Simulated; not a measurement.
Input and output of a self-consistent single point for a (111) slab of BaF2 (cut from a parent of space group no. 225; 9 atoms in the cell) (unnamed code).

Method: PBE, PAW files (plane waves; the unnamed code).

The change in words: vacuum of 7 angstrom (first run: 14 Å). Reference geometry:
```yaml
crystal:
  lattice:
    - [4.37091, 0.00000, 0.00000]
    - [2.18546, 3.78532, 0.00000]
    - [0.00000, 0.00000, 22.92211]
  atoms:
    - { symbol: Ba, position: [0.00000, 0.00000, 0.34431] }
    - { symbol: Ba, position: [0.33333, 0.33333, 0.50000] }
    - { symbol: Ba, position: [0.66667, 0.66667, 0.65570] }
    - { symbol: F, position: [0.66667, 0.66667, 0.30538] }
    - { symbol: F, position: [0.33333, 0.33333, 0.38323] }
    - { symbol: F, position: [0.00000, 0.00000, 0.46108] }
    - { symbol: F, position: [0.66667, 0.66667, 0.53892] }
    - { symbol: F, position: [0.33333, 0.33333, 0.61677] }
    - { symbol: F, position: [0.00000, 0.00000, 0.69462] }
```

Reference input (self-consistent single point, DFT, PBE, plane waves, PAW files): basis.ecutwfc = 420 eV; kpoints.mp_grid.grid = 6 6 1; hamiltonian.xc = pbe; hamiltonian.pseudopotentials = {kind: paw} (the program's default PAW files); scf.occupations.method = fermi_dirac; scf.occupations.width = 0.01 eV. This run's input differs from it in these lines:

Unnamed-code input:
```diff
@@ -4,13 +4,13 @@
     - [2.18545500, 3.78531900, 0.00000000]
-    - [0.00000000, 0.00000000, 22.92211100]
+    - [0.00000000, 0.00000000, 15.92211100]
   atoms:
-    - { symbol: Ba, position: [0.00000000, 0.00000000, 0.34430500] }
-    - { symbol: Ba, position: [0.33333300, 0.33333300, 0.49999800] }
-    - { symbol: Ba, position: [0.66666700, 0.66666700, 0.65569500] }
-    - { symbol: F, position: [0.66666700, 0.66666700, 0.30538200] }
-    - { symbol: F, position: [0.33333300, 0.33333300, 0.38322900] }
-    - { symbol: F, position: [0.00000000, 0.00000000, 0.46107500] }
-    - { symbol: F, position: [0.66666700, 0.66666700, 0.53892100] }
-    - { symbol: F, position: [0.33333300, 0.33333300, 0.61677100] }
-    - { symbol: F, position: [0.00000000, 0.00000000, 0.69461800] }
+    - { symbol: Ba, position: [0.00000000, 0.00000000, 0.27585500] }
+    - { symbol: Ba, position: [0.33333300, 0.33333300, 0.49999700] }
+    - { symbol: Ba, position: [0.66666700, 0.66666700, 0.72414500] }
+    - { symbol: F, position: [0.66666700, 0.66666700, 0.21982000] }
+    - { symbol: F, position: [0.33333300, 0.33333300, 0.33189200] }
+    - { symbol: F, position: [0.00000000, 0.00000000, 0.44396200] }
+    - { symbol: F, position: [0.66666700, 0.66666700, 0.55603200] }
+    - { symbol: F, position: [0.33333300, 0.33333300, 0.66810800] }
+    - { symbol: F, position: [0.00000000, 0.00000000, 0.78018000] }
 basis:
```

The program printed (abridged):

```
SCF iter   1: F=—  HF=-22723.124912 eV  |F-HF|=—  |Δ(HF+E_count)|=         —  Δρ=8.37e-2  dr2=1.97e1  ethr=3.10e-3  ⟨swp⟩=8.9  Hψ=1621  notcnv=0
all-band conjugate gradients solve this SCF's bands
preconditioner: auto → Resta (q_TF=auto, 2.198 Å⁻¹)
SCF iter   2: F=—  HF=-22717.581428 eV  |F-HF|=—  |Δ(HF+E_count)|=    5.54e0  Δρ=4.15e-2  dr2=2.17e0  ethr=3.10e-3  ⟨swp⟩=3.9  Hψ=732  notcnv=0  defer=35
   [... lines left out ...]
SCF iter   8: F=—  HF=-22717.156680 eV  |F-HF|=—  |Δ(HF+E_count)|=   4.23e-4  Δρ=1.15e-4  dr2=2.42e-5  ethr=9.15e-8  ⟨swp⟩=4.0  Hψ=585  notcnv=0  defer=30
SCF iter   9: F=—  HF=-22717.156680 eV  |F-HF|=—  |Δ(HF+E_count)|=   1.00e-7  Δρ=3.65e-5  dr2=2.85e-6  ethr=3.36e-8  ⟨swp⟩=2.0  Hψ=576  notcnv=0  defer=30
SCF iter  10: F=—  HF=-22717.156685 eV  |F-HF|=—  |Δ(HF+E_count)|=   4.91e-6  Δρ=6.10e-6  dr2=1.74e-7  ethr=3.96e-9  ⟨swp⟩=2.1  Hψ=442  notcnv=0  defer=30
SCF iter  11: F=-22717.156687 eV  HF=-22717.156687 eV  |F-HF|=5.11e-8  |Δ(HF+E_count)|=   1.52e-6  Δρ=3.64e-6  dr2=2.77e-8  ethr=1.39e-10  ⟨swp⟩=15.4  Hψ=1767  notcnv=0
SCF 1 converged in 11 iterations: F = -22717.156687 eV  dr2 = 2.77e-8
Free energy (F): -22717.156687 eV
Internal energy: -22717.156687 eV  (E = F + TS)
E sigma→0 (E₀):  -22717.156687 eV
Fermi energy:    2.963121 eV
--- Forces (eV/Å), atoms counted from 1 ---
  atom   1  Ba     0.00000000    -0.00000000    -0.28710575
  atom   2  Ba     0.00000000     0.00000000     0.00000000
  atom   3  Ba    -0.00000000     0.00000000     0.28710575
  atom   4  F     -0.00000000     0.00000000     0.12699779
  atom   5  F     -0.00000000    -0.00000000     0.08460604
  atom   6  F      0.00000000     0.00000000    -0.09301075
  atom   7  F      0.00000000    -0.00000000     0.09301075
  atom   8  F      0.00000000     0.00000000    -0.08460604
  atom   9  F     -0.00000000    -0.00000000    -0.12699779
--- Stress (GPa, compression-positive) ---
       -0.184793       0.000000       0.000000
        0.000000      -0.184793      -0.000000
        0.000000      -0.000000       0.379025
  P = ⅓ Tr σ = 0.0031 GPa (0.031 kbar)
  The stress holds the Pulay correction. Without it, at fixed plane waves, as pw.x and ABINIT print it: P = -0.1627 GPa
```

The run converged in 11 iterations. Against the reference run the free energy stays essentially unchanged (within 1 meV/atom), the largest force stays at 0.287 eV/Å and the gap on the mesh goes from 6.288 to 6.106 eV.

The starting cell has typed, rounded lattice constants, without a prior relaxation at this level. The slab is cut from that crystal, and its faces are unrelaxed. Its lattice was rescaled by up to half a per cent. Spin polarisation is off, though cut faces can carry moments; a gap of a slab can lie between surface states.
